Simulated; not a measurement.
Consider Rb₂InAgCl₆ (space group Fm-3m, No. 225; a = 10.5571 Å; a cell from a computed database, its experimental status unchecked). Axes: x, y, z lie along the cube axes.

Method: PBE, no spin-orbit coupling.

A first run, uniaxial strain ε_xx = −1.02 %, gives secant values C11 ≈ 42 GPa and C12 ≈ 20 GPa from its stress. A second run applies isotropic strain −0.87 %.

### Question
What does linear elasticity predict for the bulk modulus −ΔP/(ΔV/V₀) in the second run, and what does the run give?

### Answer
Linear elasticity: (C11 + 2 C12)/3 = 27 GPa. The run gives 28 GPa; any difference comes from nonlinear terms at these strains and numerical noise.

No phonon test of stability was made.
